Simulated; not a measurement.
A 16-atom cell of (Ga,In)P started in the zinc blende structure, site fractions Ga 0.125, In 0.875, short-range order -0.14 in the first shell of the mixed sites (0 is random, a negative value favours unlike neighbours), space group F-43m at the end, an ordered arrangement that its symmetry holds. The mixed sublattice has 8 sites.

The mixing enthalpy is taken against the end members in the zinc blende type, relaxed in the same cell and mesh.

Levels used, each named beside its values: PBE (plane waves to 420 eV, PAW); HSE06 (plane waves to 420 eV, PAW). Geometries and values that name no level are of the first. Spin–orbit coupling is left out; PBE gaps are too small against experiment. Its k-point mesh 4×4×4, Fermi–Dirac width 0.01 eV. HSE06 ran on meshes of its own (3×3×3); its edges and gaps are taken over the mesh and over extra points off it, mostly where PBE has its edges.

```tsv
cell	energy at zero smearing (eV)
GaP	-36316.459
InP	-50832.052
GaIn7P8	-49017.401
```

Q: Work out the mixing enthalpy per mixed site and the interaction parameter Ω of a regular solution.

A: With x = 7/8 of the second end member, ΔH = [-49017.401 − 1/8 × (-36316.459) − 7/8 × (-50832.052)] / 8 = 25 meV against the separate end members. Ω = ΔH / x(1 − x) = 231 meV.
